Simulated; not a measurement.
System: Cs vacancy in orthorhombic CsSnBr3 (charge state -1). The step: one Cs atom jumps into the vacancy from a nearby Cs site; the atom moves 5.50 Å along (0.48, 0.00, -0.46) of the unit cell. DFT values are from the program (plane-wave PAW, 420 eV unless said) in a cell of 80 host sites, spin-restricted, static, with no finite-size correction. The charge state is imposed; whether it is stable for some Fermi level was not computed. Forms of the defect that were not tried may lie lower. For the PBE band: the saddle point's order was not checked.

```tsv
Level	Forward barrier (eV)	Cost of the band or of the saddle's single point
CHGNet universal potential (has no charge state), its own band	0.48	-
PBE, one k-point at (0.250, 0.250, 0.250), band relaxed	0.57	roughly 9 core-hours
PBE, a 2×2×2 k-point mesh shifted by half a step, same geometries	0.58	roughly 40 core-minutes
r2SCAN at 500 eV, one k-point at (0.250, 0.250, 0.250), same geometries	?	roughly 14 core-minutes
```

**Question.** Some entries are withheld; supply them.

**Answer.** 
- r2SCAN at 500 eV, one k-point at (0.250, 0.250, 0.250), same geometries, Forward barrier (eV): 0.40

The program is a code for electronic structure.
